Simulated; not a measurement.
Effect of uniaxial strain ε_xx = +3.67 % on CoSi

Consider CoSi (space group P2_13, No. 198; a = 4.3827 Å; non-magnetic). Axes: x, y, z lie along the cube axes.

One thing is altered: the cell is stretched by 3.67 % along x with no lateral relaxation, atoms relaxed at fixed cell.

The values are results of an electronic-structure code, r2SCAN, PAW, cutoff 500 eV, no spin-orbit coupling, earlier PAW set, not measurements. Settings: 11×11×11 k-points, 0.05 eV Fermi–Dirac smearing.

| quantity | base | changed | shift |
|---|---|---|---|
| space group | P2_13 (No. 198) | P2_12_12_1 (No. 19) | – |
| shortest interatomic distance | 2.292 Å | 2.310 Å | +0.018 Å |
| energy relative to the base (free energy F) | 0 meV/atom | +16 meV/atom | +16 meV/atom |
| pressure (mean of the normal stresses, compression positive) | 0.0 GPa | -7.7 GPa | -7.7 GPa |
| band gap | zero | zero | – |
| largest internal atomic displacement | – | 0.013 Å | – |
| stress (xx, yy, zz, yz, xz, xy; compression positive) (rough) | – | (-12.6, -5.3, -5.2, 0.0, 0.0, 0.0) GPa | – |

Without a gap, meshes like the base's 11×11×11 leave anisotropic stresses uncertain by several tenths of a GPa, and small strain energies with them. Whether these cells are dynamically stable was not tested. Seeded moments were not kept for the base. The final runs are not spin-polarised. The zero gap is expected, as CoSi is a semimetal.
